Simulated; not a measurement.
A set of related cells and their band gap.

Cell A: C (R-3c), 12 atoms in the cell; this is a structure built by hand that this text hasn't matched to a measured one, k-point mesh 12×12×12 on the run's own vectors.
```xyz
12
Lattice="0.0000 0.0000 4.2158 -5.4812 -3.1646 -1.4053 5.4812 -3.1646 -1.4053" Properties=species:S:1:pos:R:3 pbc="T T T"
C      0.6573    -1.1392     2.4579
C     -0.6573    -5.1900    -1.0526
C      4.1660    -3.1642     1.0526
C     -4.1660    -3.1649     0.3526
C      0.6579    -5.1903    -0.3526
C     -0.6579    -1.1388     1.7579
C     -4.1660    -3.1653    -1.0553
C      4.1660    -3.1639     2.4605
C     -0.6582    -1.1387     0.3500
C      0.6582    -5.1905     1.0553
C     -0.6570    -5.1898     1.7553
C      0.6570    -1.1394    -0.3500
```

Cell B: C (P4₁2₁2), 12 atoms in the cell; this is a structure built by hand that this text hasn't matched to a measured one, k-point mesh 10×10×10 on the run's own vectors.
```
CELL_PARAMETERS angstrom
      3.80193     0.00000     0.00000
      0.00000     3.80193     0.00000
      0.00000     0.00000     4.68113
ATOMIC_POSITIONS crystal
  C  0.92431 0.07569 0.75000
  C  0.42431 0.42431 0.00000
  C  0.07569 0.92431 0.25000
  C  0.57569 0.57569 0.50000
  C  0.62087 0.16669 0.53360
  C  0.33331 0.12087 0.78360
  C  0.37913 0.83331 0.03360
  C  0.66669 0.87913 0.28360
  C  0.12087 0.33331 0.21640
  C  0.83331 0.37913 0.96640
  C  0.87913 0.66669 0.71640
  C  0.16669 0.62087 0.46640
```

All numbers come from an electronic-structure code, plane waves with PAW, the program's default PAW set, cutoff 420 eV, 500 eV for r2SCAN. The structures are at rest with PBE; other levels are single points on them. Neutral cells; Fermi-Dirac smearing of at most 0.05 eV in the solids, energies taken to zero width. The lattices are those relaxed with PBE, so at other levels the solids can be strained, which adds to the spread. Cells are local rest points, mostly with their start's symmetry. A dispersion term ran beside these levels; it doesn't touch the electrons. Gaps are highest filled to lowest empty Kohn-Sham level on the run's k-point mesh, states of defects and surfaces included; edges off the mesh make the true gap smaller, and under 0.08 eV counts as none.

Question: What does PBE give for the band gap of each cell (eV)?

Answer: 
| cell | PBE |
|---|---|
| A | none |
| B | 4.97 (indirect) |

With PBE the value of B exceeds that of A by 4.97 eV.

Question: Does the picture change with the functional?

Answer: 
```json
[
 {"system": "A", "r2SCAN": "none"},
 {"system": "B", "r2SCAN": "5.35 (indirect)"}
]
```

With r2SCAN the value of B exceeds that of A by 5.35 eV.
